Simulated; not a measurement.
Share of the 300 K lattice thermal conductivity of AlRu in the CsCl type structure carried by phonons below a frequency (relaxation-time populations, PBEsol; third-order constants from a 54-atom supercell out to 4.4 Å, harmonic mesh 6×6×6, k mesh 12×12×12, scattering mesh 17×17×17; their sum is 48 W/(m K)). These are populations in the relaxation-time approximation with three-phonon and isotope scattering only; the full solution with coherences gives 48 W/(m K) at 300 K. The cell was generated from a structure type, relaxed within its symmetry, and need not be the phase found at ambient conditions. This is the lattice part alone, without phonon-electron scattering, which would lower it where carriers are present.

```
ν (THz)  share (%)
-------  ---------
0.8              1
1.5              5
2.2             11
2.9             52
3.6             75
4.3             90
5.0             95
5.7             97
6.4             98
7.1             98
7.8             98
8.5             98
9.2             98
9.9             99
10.6           100
```

Problem. Read from the table below which frequency half of the heat is carried. What fraction of the spectrum's width is that, if the highest frequency is 10.9 THz?

Solution. About 2.9 THz, which is roughly a quarter of the highest frequency, 10.9 THz.
